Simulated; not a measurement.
Consider BeTe in the zinc blende structure (space group F-43m, No. 216; a = 5.657 Å). Axes: x, y, z lie along the cube axes.

Structures relaxed with r2SCAN (plane waves to 500 eV, PAW, without spin-orbit coupling).

Base:

Simulated powder pattern, Mo Kα, λ = 0.71073 Å (kinematic, ideal powder, no thermal factors, no anomalous dispersion; the 14 strongest lines at most, above 2 %, up to 2θ = 40°):

```
2θ (°)  I/Imax (%)    hkl
------  ----------  -----
12.49          100  (111)
14.44           47  (200)
20.47           45  (220)
24.05           52  (311)
25.14           14  (222)
29.11          8.0  (400)
31.78           22  (331)
32.63           18  (420)
35.85           17  (422)
38.10           16  (333)
```

The change: tensile biaxial strain of 3.00 % in the plane normal to [001], as in epitaxy on a mismatched substrate; the out-of-plane cell vector and the atoms relax.

Problem. Predict the new powder pattern.

Solution. 
Simulated powder pattern, Mo Kα, λ = 0.71073 Å (kinematic, ideal powder, no thermal factors, no anomalous dispersion; the 14 strongest lines at most, above 2 %, up to 2θ = 40°):

| 2θ (°) | I/Imax (%) | hkl |
|---|---|---|
| 12.35 | 100 | (111) |
| 14.01 | 33 | (200) |
| 14.78 | 14 | (020) |
| 19.87 | 16 | (202) |
| 20.42 | 29 | (220) |
| 23.46 | 36 | (311) |
| 24.40 | 16 | (131) |
| 24.85 | 14 | (222) |
| 30.93 | 7.9 | (313) |
| 31.66 | 21 | (331) |
| 32.02 | 6.4 | (420) |
| 33.08 | 5.7 | (240) |
| 35.10 | 11 | (422) |
| 37.03 | 8.7 | (511) |

The indices refer to the base's conventional cell; one index is shown for lines that coincide. The space group is now I-4m2 (No. 119).

Stability against distortions was not tested.

The program is a first-principles code.
